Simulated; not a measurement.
The reference is MnSnF6 (space group R-3, No. 148; a = 5.437 Å, c = 14.240 Å (hexagonal axes); ferromagnetic).

Calculations: Kohn–Sham DFT with the PBEsol+U (U_eff on d states: Mn 3.90 eV) functional, run with PAW and 420 eV plane waves, no spin-orbit coupling.

Base values:

```
Quantity                    Result
-------------------  -------------
Gap character          direct at Γ
Magnetic state       ferromagnetic
Largest site moment        4.24 μB
```

One thing is altered: the Mn moments are set antiparallel in a 16-atom cell (cell doubled with q = (0, 0, 1/2) in the reciprocal basis of the base), and the cell is relaxed again. The moments stay antiparallel and cancel.

Starting cell:

```xyz
16
Lattice="5.4374 0.0000 0.0000 -2.7187 -1.5697 -4.7468 0.0000 9.4179 0.0000" Properties=species:S:1:pos:R:3 pbc="T T T"
Mn     0.0000     6.2786    -2.3734
Mn     2.7187     1.5697    -2.3734
Sn     0.0000     0.0000     0.0000
Sn     0.0000     3.1393    -4.7468
F      3.7421     5.9613    -1.1453
F      1.0233     1.2523    -1.1453
F      1.6954     6.5959    -3.6015
F     -1.0233     1.8870    -3.6015
F      0.5729     7.9055    -1.1453
F      3.2916     3.1965    -1.1453
F     -0.5729     4.6517    -3.6015
F      2.1458    -0.0572    -3.6015
F      1.1225     4.9690    -1.1453
F      3.8412     0.2601    -1.1453
F     -1.1225     7.5882    -3.6015
F      1.5962     2.8792    -3.6015
```

The run started spin-polarised and ended antiferromagnetic.

### Question
How does this affect the gap character?

### Answer
The gap character (in this cell's own zone, which can be folded) stays direct at Γ.

### Question
How does this affect the largest site moment?

### Answer
The largest site moment stays 4.24 μB.

Other magnetic orders, which the real material may have, were not ruled out. No phonon test of stability was made. The U values are a database's picks, fitted on other projectors than the ortho-atomic ones used here.
